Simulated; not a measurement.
Start of a relaxation of bcc Mo (0 0 1) on zinc-blende InAs (0 0 1) (film strained to the substrate, started from cuts of the bulks and a machine-learned relaxation; slabs As5In6 and Mo12, which can lie off the formulas), prepared with a machine-learned potential:

```
CELL_PARAMETERS angstrom
      4.37394     0.00000     0.05402
      0.00000     4.37394     0.04715
      0.67093    -1.13207    25.86863
ATOMIC_POSITIONS crystal
  As 0.10994 0.13790 0.02436
  As 0.99525 0.58236 0.31504
  As 0.53227 0.08355 0.19353
  As 0.18285 0.55280 0.60552
  As 0.44255 0.06247 0.43491
  In 0.04511 0.91541 0.14068
  In 0.60058 0.63362 0.05048
  In 0.95236 0.09276 0.37410
  In 0.51005 0.60963 0.25593
  In 0.69854 0.05270 0.57967
  In 0.54038 0.57096 0.49012
  Mo 0.16315 0.57499 0.71927
  Mo 0.66499 0.07550 0.72056
  Mo 0.17788 0.06285 0.65638
  Mo 0.67386 0.56561 0.65646
  Mo 0.14470 0.59900 0.84660
  Mo 0.64463 0.09888 0.84661
  Mo 0.15528 0.08693 0.78321
  Mo 0.65503 0.58687 0.78317
  Mo 0.11909 0.62572 0.97343
  Mo 0.62072 0.12111 0.97365
  Mo 0.13369 0.11213 0.91041
  Mo 0.63347 0.61075 0.90941
```

These are PBE (plane waves to 420 eV, PAW) values and carry that method's errors. No spin–orbit coupling; the runs are not spin-polarised. Its k-point mesh 7×7×1, Fermi–Dirac width 0.05 eV.

Held fixed: cell quantities a, b, gamma; free forces relaxed under 0.04 eV/Å.

### Question
What does it relax into, and how much energy is released?

### Answer
The energy falls by 1.507 eV, and the end has space group P1.

```
CELL_PARAMETERS angstrom
      4.37418    -0.00020    -0.02880
      0.00033     4.37366    -0.06843
      0.18179    -1.81503    25.82268
ATOMIC_POSITIONS crystal
  As 0.25449 0.11288 0.02232
  As 0.75876 0.75626 0.31497
  As 0.25829 0.19500 0.19444
  As 0.25616 0.40193 0.60752
  As 0.25863 0.31835 0.43547
  In 0.75838 0.16835 0.13341
  In 0.75481 0.62775 0.05340
  In 0.75896 0.28660 0.37489
  In 0.25888 0.72541 0.25503
  In 0.75656 0.88636 0.57641
  In 0.25696 0.84947 0.49647
  Mo 0.25586 0.45976 0.72186
  Mo 0.75588 0.95931 0.72079
  Mo 0.25635 0.93009 0.66304
  Mo 0.75607 0.42963 0.66171
  Mo 0.25528 0.52214 0.84464
  Mo 0.75530 0.02210 0.84448
  Mo 0.25554 0.99193 0.78517
  Mo 0.75557 0.49202 0.78544
  Mo 0.25495 0.58521 0.96808
  Mo 0.75473 0.08417 0.96687
  Mo 0.25498 0.05473 0.90806
  Mo 0.75500 0.55507 0.90904
```
